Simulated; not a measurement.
Start of a relaxation of a one-dimensional LiF body, 20 atoms a period:

```xyz
20
Lattice="17.5000 0.0000 0.0000 0.0000 17.0000 0.0000 0.0000 0.0000 3.8400" Properties=species:S:1:pos:R:3 pbc="T T T"
Li    11.7634     8.5000     0.0000
F     11.1879    10.2713     0.0000
Li     9.6812    11.3659     0.0000
F      7.8188    11.3659     0.0000
Li     6.3121    10.2713     0.0000
F      5.7366     8.5000     0.0000
Li     6.3121     6.7287     0.0000
F      7.8188     5.6341     0.0000
Li     9.6812     5.6341     0.0000
F     11.1879     6.7287     0.0000
F     11.7634     8.5000     1.9200
Li    11.1879    10.2713     1.9200
F      9.6812    11.3659     1.9200
Li     7.8188    11.3659     1.9200
F      6.3121    10.2713     1.9200
Li     5.7366     8.5000     1.9200
F      6.3121     6.7287     1.9200
Li     7.8188     5.6341     1.9200
F      9.6812     5.6341     1.9200
Li    11.1879     6.7287     1.9200
```

Method: PBE (plane waves to 420 eV, PAW). Mesh 1×1×8. No spin polarisation. Isolated but for its images some 11 Å away. A hypothetical model. Fermi–Dirac width 0.02 eV. Atoms and the period are free within the symmetry of the start, so buckling or collapse that breaks it isn't tested.

Question: What does it relax into, and how much energy is released?

Answer: The free energy falls by 0.145 eV a period.

```xyz
20
Lattice="17.5000 0.0000 0.0000 0.0000 17.0000 0.0000 0.0000 0.0000 3.7935" Properties=species:S:1:pos:R:3 pbc="T T T"
Li    11.8142     8.5000     0.0000
F     11.2808    10.3388     0.0000
Li     9.6969    11.4142     0.0000
F      7.7833    11.4752     0.0000
Li     6.2710    10.3011     0.0000
F      5.6217     8.5000     0.0000
Li     6.2710     6.6989     0.0000
F      7.7833     5.5248     0.0000
Li     9.6969     5.5858     0.0000
F     11.2808     6.6612     0.0000
F     11.8783     8.5000     1.8968
Li    11.2290    10.3011     1.8968
F      9.7167    11.4752     1.8968
Li     7.8031    11.4142     1.8968
F      6.2192    10.3388     1.8968
Li     5.6858     8.5000     1.8968
F      6.2192     6.6612     1.8968
Li     7.8031     5.5858     1.8968
F      9.7167     5.5248     1.8968
Li    11.2290     6.6989     1.8968
```
